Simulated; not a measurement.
An input for (PbTe)16/(NaI)4 rock salt (110) superlattice on PbTe:

Input:
```yaml
crystal:
  lattice:
    - [4.645287946, 0.0, 0.0]
    - [0.0, 6.568698337, 0.0]
    - [0.0, 0.0, 46.380650793]
  atoms:
    - { symbol: Pb, position: [0.0, 0.0, 0.0] }
    - { symbol: Te, position: [0.0, 0.5, 0.0] }
    - { symbol: Pb, position: [0.5, 0.5, 0.0500779] }
    - { symbol: Te, position: [0.5, 0.0, 0.0500779] }
    - { symbol: Pb, position: [0.0, 0.0, 0.1001557] }
    - { symbol: Te, position: [0.0, 0.5, 0.1001557] }
    - { symbol: Pb, position: [0.5, 0.5, 0.1502336] }
    - { symbol: Te, position: [0.5, 0.0, 0.1502336] }
    - { symbol: Pb, position: [0.0, 0.0, 0.2003115] }
    - { symbol: Te, position: [0.0, 0.5, 0.2003115] }
    - { symbol: Pb, position: [0.5, 0.5, 0.2503893] }
    - { symbol: Te, position: [0.5, 0.0, 0.2503893] }
    - { symbol: Pb, position: [0.0, 0.0, 0.3004672] }
    - { symbol: Te, position: [0.0, 0.5, 0.3004672] }
    - { symbol: Pb, position: [0.5, 0.5, 0.3505451] }
    - { symbol: Te, position: [0.5, 0.0, 0.3505451] }
    - { symbol: Pb, position: [0.0, 0.0, 0.4006229] }
    - { symbol: Te, position: [0.0, 0.5, 0.4006229] }
    - { symbol: Pb, position: [0.5, 0.5, 0.4507008] }
    - { symbol: Te, position: [0.5, 0.0, 0.4507008] }
    - { symbol: Pb, position: [0.0, 0.0, 0.5007786] }
    - { symbol: Te, position: [0.0, 0.5, 0.5007786] }
    - { symbol: Pb, position: [0.5, 0.5, 0.5508565] }
    - { symbol: Te, position: [0.5, 0.0, 0.5508565] }
    - { symbol: Pb, position: [0.0, 0.0, 0.6009344] }
    - { symbol: Te, position: [0.0, 0.5, 0.6009344] }
    - { symbol: Pb, position: [0.5, 0.5, 0.6510122] }
    - { symbol: Te, position: [0.5, 0.0, 0.6510122] }
    - { symbol: Pb, position: [0.0, 0.0, 0.7010901] }
    - { symbol: Te, position: [0.0, 0.5, 0.7010901] }
    - { symbol: Pb, position: [0.5, 0.5, 0.751168] }
    - { symbol: Te, position: [0.5, 0.0, 0.751168] }
    - { symbol: Na, position: [0.0, 0.0, 0.8010512] }
    - { symbol: I, position: [0.0, 0.5, 0.8010512] }
    - { symbol: Na, position: [0.5, 0.5, 0.8507397] }
    - { symbol: I, position: [0.5, 0.0, 0.8507397] }
    - { symbol: Na, position: [0.0, 0.0, 0.9004283] }
    - { symbol: I, position: [0.0, 0.5, 0.9004283] }
    - { symbol: Na, position: [0.5, 0.5, 0.9501168] }
    - { symbol: I, position: [0.5, 0.0, 0.9501168] }
basis:
  ecutwfc: 420
  ecutrho_ratio: 4
  xc_grid: 2
kpoints:
  mp_grid: { grid: [7, 5, 1] }
hamiltonian:
  xc: pbe
  dispersion: none
  pseudopotentials: { kind: paw }
scf:
  n_extra_bands: 36
  occupations: { method: fermi_dirac, width: 0.01 }
output:
  forces: true
  stress: true
  eigenstates:
    kpoints:
      - [0, 0, 0]
      - [0, 0, 0.5]
      - [0.5, 0.5, 0]
      - [0.5, 0, 0]
      - [0, 0.5, 0]
    e_range: [-4.0, 6.0]
    localisation: true
relax:
  f_tol: 0.02
  max_steps: 60
  cell: { fix: [a, b, angles], stress_tol: 0.08 }
```

Computed with PBE (plane waves to 420 eV, PAW). Scalar-relativistic, without spin–orbit coupling. Its k-point mesh 7×5×1, Fermi–Dirac width 0.01 eV.

Question: What does the end of the output print (band table and long remarks left out, numbers rounded to eight decimals)?

Answer: 
```
SCF converged after 6 iterations
Free energy (F): -338202.074224 eV
Harris-Foulkes:  -338202.074224 eV  (|F-HF|=6.69e-9)
Internal energy: -338202.074224 eV  (E = F + TS)
E sigma→0 (E₀):  -338202.074224 eV
Fermi energy:    7.546299 eV
--- Per-component energies (eV) ---
  E_band       = -7928.227978
  E_kinetic    = 8710.254434
  E_local      = -57403.295795  (includes V_loc(G=0)·N_el)
  E_nonlocal   = 734.809625
  E_hartree    = 28875.216648
  E_xc         = -6187.764421
  E_vxc        = -4495.499754  (∫ρ·V_xc dr)
  E_paw        = -261383.104588  (= ΣΔE_a)
  E_vpaw       = -13224.928484  (= ΣTr[D̂ρ^β])
  E_aug_tail   = -0.002563  (compensation charges beyond the density's cutoff)
  E_ewald      = -51548.187563
  E_smearing   = 0.000000  (= −TS)
  E_closure    = 0.000000  (closes the sum)
  Σ components = -338202.074224   (vs F -338202.074224, Δ=0.00e0)
--- Forces (eV/Å), atoms counted from 1 ---
  atom   1  Pb     0.00000000    0.00000000    -0.00402892
  atom   2  Te    0.00000000    0.00000000     0.01255399
  atom   3  Pb    0.00000000     0.00000000     0.00415608
  atom   4  Te     0.00000000     0.00000000    -0.00916773
  atom   5  Pb     0.00000000     0.00000000    -0.00316060
  atom   6  Te    0.00000000    0.00000000     0.01274663
  atom   7  Pb     0.00000000    0.00000000    -0.01038702
  atom   8  Te    0.00000000     0.00000000     0.00546200
  atom   9  Pb     0.00000000     0.00000000    -0.01069109
  atom  10  Te    0.00000000    0.00000000     0.01517494
  atom  11  Pb     0.00000000    0.00000000    -0.01028195
  atom  12  Te    0.00000000    0.00000000     0.01172714
  atom  13  Pb     0.00000000     0.00000000    -0.00696797
  atom  14  Te    0.00000000    0.00000000     0.00759442
  atom  15  Pb     0.00000000     0.00000000    -0.00266182
  atom  16  Te    0.00000000    0.00000000     0.00280786
  atom  17  Pb    0.00000000    0.00000000     0.00266182
  atom  18  Te     0.00000000     0.00000000    -0.00280786
  atom  19  Pb    0.00000000    0.00000000     0.00696797
  atom  20  Te     0.00000000     0.00000000    -0.00759442
  atom  21  Pb    0.00000000     0.00000000     0.01028195
  atom  22  Te     0.00000000     0.00000000    -0.01172714
  atom  23  Pb    0.00000000    0.00000000     0.01069109
  atom  24  Te     0.00000000     0.00000000    -0.01517494
  atom  25  Pb    0.00000000     0.00000000     0.01038702
  atom  26  Te     0.00000000    0.00000000    -0.00546200
  atom  27  Pb    0.00000000    0.00000000     0.00316060
  atom  28  Te     0.00000000     0.00000000    -0.01274663
  atom  29  Pb     0.00000000    0.00000000    -0.00415608
  atom  30  Te    0.00000000    0.00000000     0.00916773
  atom  31  Pb    0.00000000     0.00000000     0.00402892
  atom  32  Te     0.00000000     0.00000000    -0.01255399
  atom  33  Na    0.00000000     0.00000000     0.01868442
  atom  34  I     0.00000000    0.00000000     0.00117274
  atom  35  Na     0.00000000    0.00000000    -0.00741602
  atom  36  I      0.00000000    0.00000000    -0.00906683
  atom  37  Na    0.00000000     0.00000000     0.00741602
  atom  38  I     0.00000000     0.00000000     0.00906683
  atom  39  Na     0.00000000    0.00000000    -0.01868442
  atom  40  I      0.00000000     0.00000000    -0.00117274
  max |Σ_I F_I| component: 2.39e-18 eV/Å
--- Stress (GPa, compression-positive) ---
       -0.020455      0.000000       0.000000
       0.000000      -0.064315      0.000000
        0.000000      0.000000       0.016452
  P = ⅓ Tr σ = -0.0228 GPa (-0.228 kbar)
--- Relaxed structure (5 steps of the walk, 5 accepted, 1 SCFs on fresh bases) ---
  F+E_penalty+E_count = -338202.07422353 eV   max|allowed force component| = 1.868e-2 eV/Å   (the final SCF, on the basis selected at the relaxed cell)
  cell:  # Å, volume = 1422.5480 Å³
    - [4.64528795, 0.0, 0.0]
    - [0.0, 6.56869834, 0.0]
    - [0.0, 0.0, 46.62029123]
  atoms:
    - { symbol: Pb, position: [0.0, 0.0, 0.00523223] }
    - { symbol: Te, position: [0.0, 0.5, 0.00071043] }
    - { symbol: Pb, position: [0.50000000, 0.5, 0.04773768] }
    - { symbol: Te, position: [0.50000000, 0.0, 0.05142271] }
    - { symbol: Pb, position: [0.0, 0.0, 0.10394342] }
    - { symbol: Te, position: [0.0, 0.5, 0.10088840] }
    - { symbol: Pb, position: [0.50000000, 0.5, 0.14902215] }
    - { symbol: Te, position: [0.50000000, 0.0, 0.15153855] }
    - { symbol: Pb, position: [0.0, 0.0, 0.20284956] }
    - { symbol: Te, position: [0.0, 0.5, 0.20069913] }
    - { symbol: Pb, position: [0.50000000, 0.5, 0.24949910] }
    - { symbol: Te, position: [0.50000000, 0.0, 0.25124226] }
    - { symbol: Pb, position: [0.0, 0.0, 0.30210666] }
    - { symbol: Te, position: [0.0, 0.5, 0.30047023] }
    - { symbol: Pb, position: [0.50000000, 0.5, 0.34947299] }
    - { symbol: Te, position: [0.50000000, 0.0, 0.35095699] }
    - { symbol: Pb, position: [0.0, 0.0, 0.40169499] }
    - { symbol: Te, position: [0.0, 0.5, 0.40021099] }
    - { symbol: Pb, position: [0.50000000, 0.5, 0.44906132] }
    - { symbol: Te, position: [0.50000000, 0.0, 0.45069775] }
    - { symbol: Pb, position: [0.0, 0.0, 0.50166888] }
    - { symbol: Te, position: [0.0, 0.5, 0.49992572] }
    - { symbol: Pb, position: [0.50000000, 0.5, 0.54831842] }
    - { symbol: Te, position: [0.50000000, 0.0, 0.55046885] }
    - { symbol: Pb, position: [0.0, 0.0, 0.60214583] }
    - { symbol: Te, position: [0.0, 0.5, 0.59962943] }
    - { symbol: Pb, position: [0.50000000, 0.5, 0.64722456] }
    - { symbol: Te, position: [0.50000000, 0.0, 0.65027958] }
    - { symbol: Pb, position: [0.0, 0.0, 0.70343030] }
    - { symbol: Te, position: [0.0, 0.5, 0.69974527] }
    - { symbol: Pb, position: [0.50000000, 0.5, 0.74593575] }
    - { symbol: Te, position: [0.50000000, 0.0, 0.75045755] }
    - { symbol: Na, position: [0.0, 0.0, 0.80022212] }
    - { symbol: I, position: [0.0, 0.5, 0.80230121] }
    - { symbol: Na, position: [0.50000000, 0.5, 0.85207259] }
    - { symbol: I, position: [0.50000000, 0.0, 0.85063046] }
    - { symbol: Na, position: [0.0, 0.0, 0.89909539] }
    - { symbol: I, position: [0.0, 0.5, 0.90053752] }
    - { symbol: Na, position: [0.50000000, 0.5, 0.95094586] }
    - { symbol: I, position: [0.50000000, 0.0, 0.94886677] }
```

Cost: about 30 core-minutes (a rough figure).
